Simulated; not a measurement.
A free zigzag chain of Pb atoms, off equilibrium:

```
CELL_PARAMETERS angstrom
     13.00000     0.00000     0.00000
      0.00000    11.00000     0.00000
      0.00000     0.00000     4.93000
ATOMIC_POSITIONS crystal
  Pb 0.43865 0.50000 0.00000
  Pb 0.56135 0.50000 0.50000
```

All values below come from PBE (plane waves to 420 eV, PAW). Mesh 1×1×62. No spin polarisation, so a magnetic state wasn't tested. Isolated but for its images some 11 Å away. A hypothetical model. Values not marked SOC lack spin–orbit coupling. Fermi–Dirac width 0.02 eV.

Task: What forces act on the atoms (eV/Å, in the order given)?

Result: 
```csv
atom,Fx,Fy,Fz
Pb1,0.142,0.000,0.000
Pb2,-0.142,0.000,0.000
```
